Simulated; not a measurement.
H on monolayer hBN, one in a 3x3 cell, energies for each (49.2 Å²). Energies are against ½ H2(g), without zero-point or thermal terms; each row is named by its start.

All values below come from PBE (plane waves to 420 eV, PAW).

Set-up: 19 atoms; mesh 3x3x1; 0.01 eV smearing; dipole correction on; 1 atoms held, the rest relaxed; each run with such symmetry as its start has; spin-polarised, no spin-orbit, no U, no dispersion correction.

A negative adsorption energy means that the adsorbate is more stable on the surface than in its reference. Heights count from the host atoms within 0.3 Å of the top one.

```
starting site                                                       E_ads (eV)  height (Å)  nearest host atom (Å)                     bonded to  change of the vacuum step (eV)  lateral drift (Å)  moment (μB)
------------------------------------------------------------------  ----------  ----------  ---------------------  ----------------------------  ------------------------------  -----------------  -----------
top B                                                                     2.28        1.59                 B 1.36                             B                           -0.05                0.0          1.0
top N                                                                     3.07        1.10                 N 1.10                             N                           -0.28                0.0          1.0
hollow beside B                                                           2.28        1.60                 B 1.36                             B                           -0.05                0.7          1.0
hollow B-B-B-N-N-N (the adsorbate is not bonded to the surface)           2.26        3.48                 B 3.77  none within bonding distance                            0.00                0.0          1.0
bridge N (span 1.5 Å) (the adsorbate is not bonded to the surface)        2.26        3.62                 N 3.72  none within bonding distance                            0.00                0.2          1.0
```
